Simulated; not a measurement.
We look at the surface energy of the Ru(0001) slab, the mean of its two faces. Reaction: 6 Ru (hcp) → cell A.

A: a slab of Ru (hcp, P6₃/mmc) cut along (0001), 6 atoms, hexagonal cell of 2.72 Å (6.4 Å²), symmetry P-3m1, 10.6 Å thick under 16 Å of vacuum, in-plane vectors held at the crystal's; planes from bottom to top: Ru × 6; all atoms within 0.5 Å of the crystal's sites, so no reconstruction; spin state with PBE: run without spin.

Method: PAW, neutral cells at 0 K with nuclei at rest, on structures from PBE. The program runs with its PAW set soft_1. Other levels take these structures. The lattices are those relaxed with PBE, so at other levels the solids can be strained, which can shift their values either way. PBE was run with a D3(BJ) dispersion term and r2SCAN with D4, and both terms are taken off here; the other levels were run without one.

Measured surface energy, not of this face alone: 3.04 J/m² (estimated from liquid surface tension; average face; as tabulated in arXiv:1906.07467). It is no value for one ideal face, so it sets the scale and ranks no level.

Question: What do the levels (PBE, LDA, PBEsol, RPBE, r2SCAN) give beside the measured value?

Answer: 
```
Level   computed (J/m²)  computed less measured
------  ---------------  ----------------------
PBE                2.62                   -0.42
LDA                3.18                    0.14
PBEsol             3.02                   -0.02
RPBE               2.39                   -0.65
r2SCAN             2.83                   -0.21
```

The levels span 0.79 J/m², from RPBE (2.39) to LDA (3.18).
